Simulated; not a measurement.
# rock-salt ZrN: the defect Cu_Zr

The numbers are results of PBE, PAW (plane waves to 420 eV), not measurements. Set-up: 64-site cell; 4×4×4 shifted k-points; start: the Zr site; no Hubbard U; energies good to tenths of an eV; the relaxation kept the symmetry of the starting site.

Neighbours after relaxation, in Å: of the Cu atom: N 2.33, N 2.33, N 2.33, N 2.33, N 2.33, N 2.33.

Formation energies E_f are those of the neutral cell. Chemical conditions: Zr-rich (Δμ(Zr) = 0.00 eV, Δμ(Cu) = -0.44 eV, bounded by Zr2Cu (I4/mmm); only phases computed here count, gases as isolated molecules at 0 K). Reference phases: Cu: fcc Cu, Zr: hcp Zr.

```
charge  moment (μB)  point group  largest move off a lattice site (Å)  E_f, Zr-rich (eV)
------  -----------  -----------  -----------------------------------  -----------------
0          quenched           Oh                                 0.04               4.74
```

Point groups are those of the whole cell at tolerances of 0.03 and 0.1 Å ("near" where only the looser one holds); none is given for unsettled states.

Starting moments that weren't kept: charge 0 began with 1 μB and ended with 0.0.

All states together cost very roughly 15 core-minutes.
